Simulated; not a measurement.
Start from CsPbBr$_{3}$ in the cubic perovskite structure (space group Pm-3m, No. 221; a = 5.938 Å).

The other end (x = 1) is CsBiBr$_{3}$ in the cubic perovskite structure (space group Pm-3m, No. 221; a hypothetical phase, not in the database extracts checked): 41.15 Å³/atom, gap zero; this end may not be an ambient phase.

Level of theory: r2SCAN, spin-orbit coupling left out.

The change: Bi replaces 50.0 % of the Pb, ordered in a cell of 10 atoms (starting symmetry Fm-3m) and fully relaxed.

Starting cell:

```
Cs2BiPbBr6
1.0
   -5.92056    -5.92056     0.00000
   -5.92056     0.00000    -5.92056
    0.00000    -5.92056    -5.92056
Cs Pb Bi Br
2 1 1 6
Direct
  0.00000   0.00000   0.00000
  0.50000   0.50000   0.50000
  0.75000   0.75000   0.75000
  0.25000   0.25000   0.25000
  0.00000   0.00000   0.50000
  0.50000   0.50000   0.00000
  0.50000   0.00000   0.00000
  0.00000   0.50000   0.50000
  0.00000   0.50000   0.00000
  0.50000   0.00000   0.50000
```

Task: Estimate the effect on the deviation of the volume from the linear and mixing energy.

Result: The deviation of the volume from the linear (Vegard-type) interpolation is -0.3 %; the mixing energy amounts to +0.03 eV/atom (to 0.01 eV only: unlike meshes or grids) (against an end that may be hypothetical).

Each cell is one ordered arrangement of few atoms, which overstates ordering effects compared with a random alloy. With Pb present, leaving out spin-orbit coupling can change the band edges. Whether these cells are dynamically stable was not tested. All final runs are without spin polarisation. An odd electron count without spin: Cs2BiPbBr6 and CsBiBr3. Many cubic perovskites are stable only at high temperature; tilts and polar distortions were not tested. This is not the structure that CsPbBr3 has at room temperature and ambient pressure.
